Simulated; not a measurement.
The parent structure is RuP₂ (space group Pnnm, No. 58).

```cif
data_P4Ru2
_chemical_formula_sum 'P4 Ru2'
_space_group_name_H-M_alt 'Pnnm'
_space_group_IT_number 58
_space_group_name_Hall '-P 2 2n'
_cell_length_a 5.10265
_cell_length_b 5.86860
_cell_length_c 2.86199
_cell_angle_alpha 90.000
_cell_angle_beta 90.000
_cell_angle_gamma 90.000
loop_
_atom_site_label
_atom_site_type_symbol
_atom_site_symmetry_multiplicity
_atom_site_Wyckoff_symbol
_atom_site_fract_x
_atom_site_fract_y
_atom_site_fract_z
_atom_site_occupancy
P1 P 4 g 0.16247 0.37183 0.00000 1
Ru1 Ru 2 a 0.00000 0.00000 0.00000 1
```

Levels (PAW): PBEsol (420 eV, without spin-orbit coupling); HSE06 (420 eV, no spin-orbit coupling).

Its gap is 0.47 eV with PBEsol and 1.06 eV with HSE06.

It is then changed as follows: a hydrostatic pressure of 10 GPa.

With PBEsol the gap becomes 0.41 eV.

Q: If the HSE06 correction stayed the same, what would the HSE06 gap be, and what does the HSE06 run give?

A: A rigid correction of +0.59 eV gives 1.00 eV. The HSE06 run gives 1.02 eV, so the two effects roughly add.

Single points use the geometry relaxed with PBEsol. The hybrid gap comes from the SCF mesh plus the semilocal run's edge points and a few special points and is an upper bound. Load acts through the strain it causes; cell and atoms are relaxed under it. No phonon test of stability was made. Competing high-pressure phases were not computed.
